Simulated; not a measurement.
**Effect of pressure 3 GPa on TaS2**

Take TaS2 in the CdI2 type structure (space group P-3m1, No. 164; a = 3.367 Å, c = 5.955 Å; layered, stacked along the Cartesian z axis) as the base.

It is then changed as follows: cell and atoms relaxed at a pressure of 3 GPa.

Method: r2SCAN+rVV10/PAW, scalar-relativistic without spin-orbit coupling, earlier PAW set. Γ-centred 16×16×8 mesh, Fermi–Dirac width 0.05 eV.

| quantity | base | changed | shift |
|---|---|---|---|
| volume per atom | 19.49 Å³ | 18.35 Å³ | -1.14 Å³ |
| density | 6.96 g/cm³ | 7.39 g/cm³ | +0.43 g/cm³ |
| lattice parameter a | 3.367 Å | 3.334 Å | -0.033 Å |
| c/a ratio | 1.768 | 1.715 | -0.053 |
| enthalpy H = E + PV relative to the base's energy | – | +0.35 eV/atom | – |
| band gap | zero | zero | – |

Final structure:

```yaml
crystal:
  lattice:
    - [3.33438, 0.00000, 0.00000]
    - [-1.66719, 2.88766, 0.00000]
    - [0.00000, 0.00000, 5.71879]
  atoms:
    - { symbol: Ta, position: [0.00000, 0.00000, 0.00000] }
    - { symbol: S, position: [0.33333, 0.66667, 0.26652] }
    - { symbol: S, position: [0.66667, 0.33333, 0.73348] }
```

Cost of the whole job for the changed cell (relaxation, final SCF and bands): about 2.8 core-minutes (a rough figure).

Load acts through the strain it causes; cell and atoms are relaxed under it. No phonon test of stability was made. All final runs are without spin polarisation. An odd electron count without spin: TaS2.
